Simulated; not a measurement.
# KZnF3, response to strain

Base system: KZnF3 in the cubic perovskite structure (space group Pm-3m, No. 221).

```yaml
crystal:
  lattice:
    - [4.05228, 0.00000, 0.00000]
    - [0.00000, 4.05228, 0.00000]
    - [0.00000, 0.00000, 4.05228]
  atoms:
    - { symbol: K, position: [0.00000, 0.00000, 0.00000] }
    - { symbol: Zn, position: [0.50000, 0.50000, 0.50000] }
    - { symbol: F, position: [0.50000, 0.00000, 0.50000] }
    - { symbol: F, position: [0.00000, 0.50000, 0.50000] }
    - { symbol: F, position: [0.50000, 0.50000, 0.00000] }
```

Cartesian axes are those of the cell as printed.

Strains are applied to the cell and any free atomic positions relax; under biaxial strain the out-of-plane vector relaxes too.

Level of theory: PBEsol, scalar-relativistic without spin-orbit coupling.

Notes on the quantities. energy relative to the base: free energy F.

```csv
case,ratio −ε⊥/ε∥,smallest direct gap,energy relative to the base,band gap
base,–,5.52 eV,0 meV/atom,3.71 eV
"biaxial strain +0.60 %, plane normal [001], relaxed out of plane",–,5.46 eV,+0.4 meV/atom,3.66 eV
"biaxial strain +1.20 %, plane normal [001], relaxed out of plane",0.73,5.40 eV,+1.7 meV/atom,3.61 eV
"biaxial strain +1.80 %, plane normal [001], relaxed out of plane",0.72,5.33 eV,+3.7 meV/atom,3.57 eV
"biaxial strain +2.40 %, plane normal [001], relaxed out of plane",0.71,5.26 eV,+6.5 meV/atom,3.53 eV
"biaxial strain +3.00 %, plane normal [001], relaxed out of plane",0.70,5.19 eV,+10 meV/atom,3.49 eV
```

Whether these cells are dynamically stable was not tested. Many cubic perovskites are stable only at high temperature; tilts and polar distortions were not tested.
